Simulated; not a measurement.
PbSnS2 (R-3m, No. 166, 4 atoms in the cell; start mp-1218952) was calculated with LDA (plane waves, PAW).

Settings: plane-wave cutoff 520 eV, 10×10×10 k mesh, Fermi–Dirac smearing 0.01 eV, scalar-relativistic PAW data made under PBE.

Cell (relaxed at this level):

```xyz
4
Lattice="2.0394 1.1775 6.6644 -2.0394 1.1775 6.6644 0.0000 -2.3549 6.6644" Properties=species:S:1:pos:R:3 pbc="T T T"
Sn     0.0000     0.0000     9.9967
Pb     0.0000     0.0000     0.0000
S      0.0000     0.0000     4.9393
S      0.0000     0.0000    15.0540
```

Estimate the band gap, Γ–Γ gap and bulk modulus that the calculation returns.


band gap: 0.25 eV (on the SCF k mesh)
Γ–Γ gap: 0.43 eV
bulk modulus: 64.6 GPa

Note: the relaxation could not lower the start's symmetry, so the cell can be a saddle point above a distorted one; the bulk modulus is −V dP/dV from two relaxed cells at ±2 % in volume.

Spin–orbit coupling is not included; it can close the smallest gap of 0.25 eV.

The computed numbers hold no vibrational or temperature effects.

Computing time: very roughly 2.1 core-minutes.

A start named mp-… is a Materials Project structure, which need not be a measured phase.
